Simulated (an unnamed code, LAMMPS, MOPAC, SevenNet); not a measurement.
Ladder of methods for the TO(Γ) frequency of CsCl-type CsCl

Reference value: 106 ± 0.7 cm⁻¹ (measured, temperature not stated, not corrected to a static lattice, our sources range from 99 to 106; as tabulated in Nardelli et al. (1994), arXiv:cond-mat/9408044).

```csv
level (code),value (cm⁻¹),cell (Å³/atom)
"ionic model joung2008 (rigid ions, set for SPC/E water, LAMMPS)",114,29.91
PM6 semi-empirical Hartree-Fock (MOPAC),133,37.02
SevenNet-0,64,37.29
SevenNet-l3i5,68,37.51
LDA (unnamed code),111,31.28
PBE (unnamed code),[?],37.19
r²SCAN (unnamed code),[?],35.48
```

**Question.** Fill in the missing entries.

**Answer.** 
- PBE (unnamed code), value (cm⁻¹): 74
- r²SCAN (unnamed code), value (cm⁻¹): 95

Differences against the reference: ionic model joung2008 +7.5 %, PM6 semi-empirical Hartree-Fock (MOPAC) +25 %, SevenNet-0 -40 %, SevenNet-l3i5 -36 %, LDA +4.7 %, PBE -30 %, r²SCAN -10.4 %.

Leaving aside ionic model joung2008 (such potentials are often fitted to it): Once the reference is moved by up to 6.4 % (a margin picked here for doubts on the reference and the settings, and for temperature and zero-point motion) and values within 0.7 % count as equal, the nearest can be LDA (+4.7 %) or r²SCAN (-10.4 %). Among them SevenNet-0 (-40 %) misses by most.

The reference isn't brought to a static lattice, while the calculations are for one, so the differences are not the levels' errors alone.  PM6 semi-empirical Hartree-Fock (MOPAC): the method was fitted mainly to molecules. PM6 semi-empirical Hartree-Fock (MOPAC): the run uses a supercell at the zone centre in place of a k mesh. Each level is taken at its own relaxed cell. Cutoffs differ between the levels. The unnamed code's density-functional and Hartree–Fock values are scalar-relativistic unless marked +SOC, with PAW data made under PBE.

Empirical potentials (ionic model joung2008) are fitted to chosen data: where that held the value shown, agreement is built in, and what lay outside the fit can be far off. Machine-learned potentials (SevenNet-0, SevenNet-l3i5) are trained on DFT data: a solid inside that data is no test of them.

Differences are worked out from the printed values.
